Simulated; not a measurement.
An input (PBE (PAW; 420 eV plane waves; no SOC), earlier PAW set):

Input:
```yaml
crystal:
  lattice:
    - [4.2069753932, 0, 0]
    - [-2.1034876966, 3.6433475636, 0]
    - [0, 0, 6.9032492998]
  atoms:
    - { symbol: In, position: [0.6666666667, 0.3333333333, 0.9876268771] }
    - { symbol: In, position: [0.3333333333, 0.6666666667, 0.4876268771] }
    - { symbol: P, position: [0.6666666667, 0.3333333333, 0.3623731229] }
    - { symbol: P, position: [0.3333333333, 0.6666666667, 0.8623731229] }
basis: { ecutwfc: 420, ecutrho_ratio: 4, xc_grid: 2, fft_grid_basis: typed }
kpoints: { mp_grid: { grid: [9, 9, 5] } }
hamiltonian:
  xc: pbe
  dispersion: none
  pseudopotentials: { paw: { folder: ./paw }, kind: paw }
scf: { occupations: { method: fermi_dirac, width: 0.05 }, convergence: { dr2_threshold: 0.0000000004 } }
output: { forces: true, stress: true }
checkpoint: { write: state.ck, write_every: 1000 }
```

Task: Which symmetry and how many k-points will the program report, and about how many plane waves at Γ?

Result: Space group P63mc (ITA 186) with 12 operations, k-points 36 of 405, and 2057 plane waves at Γ.

Whether these cells are dynamically stable was not tested. The cell was made from InSb by this change: Sb → P; the result is a model cell, its experimental status unchecked. This is not the structure that InP has at room temperature and ambient pressure.
